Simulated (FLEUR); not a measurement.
Input and output of a self-consistent single point for CdTe (R3m, 2 atoms in the cell) (FLEUR).

Level of theory: PBE, all-electron FLAPW (FLEUR), scalar-relativistic valence in FLEUR.

The change in words: lattice scaled by 0.98; kpt_div: 3 3 3 → 5 5 5. Reference geometry:
```xyz
2
Lattice="0.0000 3.2497 3.2497 3.2497 0.0000 3.2497 3.2497 3.2497 0.0000" Properties=species:S:1:pos:R:3 pbc="T T T"
Cd     0.0289     0.0289     0.0289
Te     1.6249     1.6249     1.6249
```

Reference input (self-consistent single point, DFT, PBE, all-electron FLAPW (FLEUR), scalar-relativistic valence): Kmax = 4.5 1/bohr; GmaxXC = 22.5 1/bohr; xcFunctional = pbe; jspins = 1; l_soc = F; mode = hist; fermiSmearingEnergy = 0.00183747 Htr; mesh (inpgen div1-3) = 3 3 3; inpgen gamma flag = false; Gmax = 22.5 1/bohr; numbands = 0; maxIterBroyd = 15. This run's input differs from it in these lines:

```diff
@@ -3,5 +3,5 @@
 &input film=f /
-0.0000000000 6.1410807817 6.1410807817
-6.1410807817 0.0000000000 6.1410807817
-6.1410807817 6.1410807817 -0.0000000000
+-0.0000000000 6.0182599220 6.0182599220
+6.0182599220 -0.0000000000 6.0182599220
+6.0182599220 6.0182599220 -0.0000000000
 1.0
@@ -14,3 +14,3 @@
 &comp jspins=1 /
-&kpt div1=3 div2=3 div3=3 /
+&kpt div1=5 div2=5 div3=5 /
 &end /
@@ -43,5 +43,5 @@
          <bravaisMatrix>
-            <row-1>    0.0000000000000000     6.1410807817000004     6.1410807817000004</row-1>
-            <row-2>    6.1410807817000004     0.0000000000000000     6.1410807817000004</row-2>
-            <row-3>    6.1410807817000004     6.1410807817000004     0.0000000000000000</row-3>
+            <row-1>    0.0000000000000000     6.0182599220000004     6.0182599220000004</row-1>
+            <row-2>    6.0182599220000004     0.0000000000000000     6.0182599220000004</row-2>
+            <row-3>    6.0182599220000004     6.0182599220000004     0.0000000000000000</row-3>
          </bravaisMatrix>
```

Log, with long lists cut:

```
 Iteration:     1   Distance:       5.75724899 me/bohr^3
 Iteration:     2   Distance:       5.31054639 me/bohr^3
 Iteration:     3   Distance:       3.19557218 me/bohr^3
 Iteration:     4   Distance:       1.00417919 me/bohr^3
 Iteration:     5   Distance:       0.70820690 me/bohr^3
   [... 8 lines left out ...]
 Iteration:    14   Distance:       0.00003344 me/bohr^3
 Iteration:    15   Distance:       0.00002341 me/bohr^3
 Iteration:    16   Distance:       0.00002161 me/bohr^3
 Iteration:    17   Distance:       0.00000513 me/bohr^3
 Reset of history
 Run finished successfully
 Stop message:
   Structural relaxation: new displacements generated

[file out, last iteration]
             iter=     18
[...]
          total density-effective poten   -2.0542614989E+04
          total charge density-energy d   -3.3097157834E+02
 Updated energy parameters for spin:           1
[...]
 fermi energy and band-weighting factors:
    0.780797

[...]
FERMIE:
          first approx. to ef    (T=0)  :   0.190757 htr   (energy of the highest occ. eigenvalue)
          number of occ. states  (T=0)  :        399
          first approx. to seigv (T=0)  : -55.119567 htr
          sum of weights of occ. states :  21.000000
          sum of semicore charge        :   0.000000 e
FERHIS:  Fermi-Energy by histogram:
          bandgap                     :   0.033306 htr
   [... lines left out ...]
          charge neutrality (T=0)     :   0.000000    (zero if the highest occ. eigenvalue is "entirely" occupied)
 Direct bandgap for spin            1 :    3.3305723449081392E-002  Htr
 ---->    free energy=                    -12392.8934750947 htr
   [... lines left out ...]
      extrapolation for T->0
 ---->    total electron energy=          -12392.8934750947 htr
 ***** TOTAL FORCES ON ATOMS *****
 TOTAL FORCE FOR ATOM TYPE=  1  X=  0.053   Y=  0.053   Z=  0.053
                       FX_TOT=-0.003388 FY_TOT=-0.003388 FZ_TOT=-0.003388
 TOTAL FORCE FOR ATOM TYPE=  2  X=  3.009   Y=  3.009   Z=  3.009
                       FX_TOT= 0.003450 FY_TOT= 0.003450 FZ_TOT= 0.003450
```

The run converged in 17 iterations. FLEUR gives forces in its relaxation mode, with a further iteration, so its stop message speaks of a relaxation. Against the reference run the free energy drops by 66.2 meV/atom, the largest force goes from 0.250 to 0.307 eV/Å and the gap on the mesh goes from 0.687 to 0.906 eV. The energy change mixes the compression with the denser mesh. The 3 3 3 mesh is too coarse for total energies, so the drop doesn't mean that compression lowers the energy: PBE's equilibrium lattice constant is larger than both cells', and at equal, dense meshes compression raises it.

The starting cell has typed, rounded lattice constants, without a prior relaxation at this level. Its lattice was rescaled by up to half a per cent. One atom was moved a little off its site on purpose. For this run, on top of that: lattice scaled by 0.98. Spin-orbit coupling is off. Values depend on the basis (sphere radii, cutoffs, local orbitals), which need not be converged.

Cost on one core of a shared machine: roughly 2 min.
